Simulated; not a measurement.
Structures of equal composition on the (100) surface of rock-salt TiC: a layer of Pt, one atom over each C; a layer of Pt, one atom over each Ti. The slabs share one bottom face, and each structure is named by its start. These are constructed structures in small cells; real faces may alloy, dewet or reconstruct in larger ones, and not all known structures of the face are among them. Slabs of about 13 Å with all that they carry, Fermi-Dirac smearing of 0.1 eV. Bottom of the slabs: a bare face, its two planes held. Relaxed from the named starts with such symmetry as they have, on meshes of like density; energies extrapolated to zero smearing; no spin-orbit coupling, no U. Spin-polarised runs, if any, are marked in brackets, and their order is one that fits the cell; the others ran without spin.

Host crystal: rock-salt TiC, a metal or without a clear band gap (PBE).

Computed with PBE (plane waves to 420 eV, PAW).

Order them by energy per 1x1 cell (lowest first) at the level PBE.

a layer of Pt, one atom over each C (0.000 eV), a layer of Pt, one atom over each Ti (1.441 eV)
